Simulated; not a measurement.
# ZrSe₂ in the CdI2 type structure (space group P-3m1, No. 164; layered, stacked along the Cartesian z axis)

Space group P-3m1 (No. 164); a = b = 3.6619 Å, c = 5.8419 Å, α = β = 90.00°, γ = 120.00°

| atom | site | symmetry | x | y | z |
|---|---|---|---|---|---|
| Zr | 1a | -3m. | 0.0000 | 0.0000 | 0.0000 |
| Se | 2d | 3m. | 0.3333 | 0.6667 | 0.2750 |

Calculations: PBEsol-D3(BJ)/PAW, no SOC. Γ-centred 15×15×8 mesh, Fermi–Dirac width 0.05 eV.

- Volume per atom: 22.61 Å³
- Density: 6.10 g/cm³
- Band gap: zero
- Total energy: -4994.091 eV/atom (σ→0; compares only within this code and set-up)

Stability against distortions was not tested. All final runs are without spin polarisation. The zero or small gap of ZrSe2 can change with the level of theory.
